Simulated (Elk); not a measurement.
```
CELL_PARAMETERS angstrom
      0.00000     2.48314     2.48314
      2.48314     0.00000     2.48314
      2.48314     2.48314     0.00000
ATOMIC_POSITIONS crystal
  Ce 0.00000 0.00000 0.00000
  O  0.50000 0.50000 0.50000
```

Method: Elk with LDA (PW92)+U, all-electron FP-LAPW, Elk's shipped species files, default APW+lo basis.

The set-up and first iterations of an Elk log for CeO (Fm-3m, 2 atoms in the cell):

```
│ Elk code version 10.2.4 │

All units are atomic (Hartree, Bohr, etc.)

│ Ground-state run starting from atomic densities │

Lattice vectors :
   0.000000000       4.692454529       4.692454529
   4.692454529       0.000000000       4.692454529
   4.692454529       4.692454529       0.000000000

Unit cell volume      :    206.6475280
Brillouin zone volume :    1.200354129

Muffin-tin inner radius fraction :   0.1000000000E-01

Nuclei treated as point charges

Species :    1 (Ce)
 parameters loaded from : Ce.in
 name : cerium
 nuclear charge    :   -58.00000000
 electronic charge :    58.00000000
 atomic mass :    255415.8429
 muffin-tin radius :    2.688000000
 number of radial points in muffin-tin :    697
 atomic positions (lattice), magnetic fields (Cartesian) :
   1 :   0.00000000  0.00000000  0.00000000    0.00000000  0.00000000  0.00000000

Species :    2 (O)
 parameters loaded from : O.in
 name : oxygen
   [... lines left out ...]
Maximum |G| for potential and density :    12.00000000
 potential will be trimmed for |G| > 2 gkmax
Constant for pseudocharge density :    8
Radial integration step length :    4

G-vector grid sizes :     27    27    27
Number of G-vectors :     5985

Maximum angular momentum used for
 APW functions                      :    8
 outer part of muffin-tin           :    6
 inner part of muffin-tin           :    1

Total nuclear charge    :   -66.00000000
Total core charge       :    48.00000000
Total valence charge    :    18.00000000
Total excess charge     :    0.000000000
Total electronic charge :    66.00000000

Effective Wigner radius, rₛ :   0.9075402385

Number of empty states         :    8
Total number of valence states :   17
Total number of core states    :   48

Total number of local-orbitals :   25

Exchange-correlation functional :      3     0     0
 Perdew-Wang/Ceperley-Alder, Phys. Rev. B 45, 13244 (1992)
 gradient requirement :    0
 local density approximation (LDA)

DFT+U calculation
 fully localised limit (FLL)
 see Phys. Rev. B 52, R5467 (1995)
 species :    1 (Ce), l =  3, U =   0.25724500, J =   0.00000000

Smearing type :    0
 Gaussian
Smearing width :   0.3674930000E-02
Effective electronic temperature (K) :    1160.451112

Mixing type :    3
 Broyden mixing, J. Phys. A: Math. Gen. 17, L317 (1984)

Kohn-Sham potential initialised from atomic data
│ Self-consistent loop started │
│ Loop number : 1 │
 total energy                :     -8890.15713493
│ Loop number : 2 │
 total energy                :     -8890.45542765
RMS change in Kohn-Sham potential (target) :   0.8110928013     (  0.1000000000E-05)
Absolute change in total energy (target)   :   0.2982927138     (  0.1000000000E-03)
│ Loop number : 3 │
 total energy                :     -8912.73948785
RMS change in Kohn-Sham potential (target) :   0.3291067352     (  0.1000000000E-05)
Absolute change in total energy (target)   :    22.35863339     (  0.1000000000E-03)
│ Loop number : 4 │
 total energy                :     -9007.61591389
RMS change in Kohn-Sham potential (target) :    1.152056475     (  0.1000000000E-05)
Absolute change in total energy (target)   :    100.4660844     (  0.1000000000E-03)
│ Loop number : 5 │
 total energy                :     -8887.23074799
RMS change in Kohn-Sham potential (target) :   0.9029477723     (  0.1000000000E-05)
Absolute change in total energy (target)   :    95.26864480     (  0.1000000000E-03)
│ Loop number : 6 │
 total energy                :     -8910.77671878
RMS change in Kohn-Sham potential (target) :   0.3857026244     (  0.1000000000E-05)
Absolute change in total energy (target)   :   0.2711904090     (  0.1000000000E-03)
│ Loop number : 7 │
 total energy                :     -8967.45921919
RMS change in Kohn-Sham potential (target) :   0.5250302454     (  0.1000000000E-05)
   [... lines left out ...]
```

Problem. How does the run end?

Solution. The run ended unconverged after 100 iterations. It gives no final result for the task that was set. The log goes on:

```
 total energy                :     -8930.87787609
RMS change in Kohn-Sham potential (target) :   0.3733727495E-01 (  0.1000000000E-05)
   [... lines left out ...]
RMS change in Kohn-Sham potential (target) :   0.6502478199E-01 (  0.1000000000E-05)
Absolute change in total energy (target)   :    3.223147118     (  0.1000000000E-03)
│ Loop number : 98 │
 total energy                :     -8944.58883123
RMS change in Kohn-Sham potential (target) :   0.1433226768     (  0.1000000000E-05)
Absolute change in total energy (target)   :    6.783922264     (  0.1000000000E-03)
│ Loop number : 99 │
 total energy                :     -8960.61155765
RMS change in Kohn-Sham potential (target) :   0.3520530585     (  0.1000000000E-05)
Absolute change in total energy (target)   :    17.71870698     (  0.1000000000E-03)
│ Loop number : 100 │
Reached self-consistent loops maximum

Energies :
 Fermi                       :     0.355342935513
 DFT+U                       :     0.114069354795
 total energy                :     -8975.12755509

Density of states at Fermi energy :   0.5389984851
 (states/Hartree/unit cell)

Estimated indirect band gap :   0.1160119205E-01
 from k-point    100 to k-point     63
Estimated direct band gap   :   0.1362396458E-01
 at k-point     63

Charges :
 core                        :    48.00000000
 valence                     :    18.00000000
 interstitial                :    2.363905775
 muffin-tins (core leakage)
  species :    1 (Ce)
   atom    1                 :    56.25959018     (  0.2222514578E-03)
  species :    2 (O)
   atom    1                 :    7.376504041     (  0.2304387481E-07)
 total in muffin-tins        :    63.63609422
 total calculated charge     :    66.01000939
 total charge                :    66.00000000
 error                       :   0.1000939264E-01

│ Self-consistent loop stopped │
```

The starting cell comes from a database of computed structures (which also holds hypothetical and non-ambient phases and stackings), without a prior relaxation at this level. Spin-orbit coupling is off. Spin polarisation is off. The U value is a test value, and with U on an open shell several self-consistent states can exist. Values depend on the basis (sphere radii, cutoffs, local orbitals), which need not be converged.

The run was DFT, LDA (PW92)+U, all-electron FP-LAPW, Elk's shipped species files, default APW+lo basis. Main settings of its input:

| setting | value |
|---|---|
| stype | 0 |
| swidth | 0.00367493 Ha |
| dft+u | [[1, 1], [1, 3, 0.257245, 0.0]] Ha |
| ngridk | 15 15 15 |
| rmtscf | 0.96 |
| maxscl | 100 |
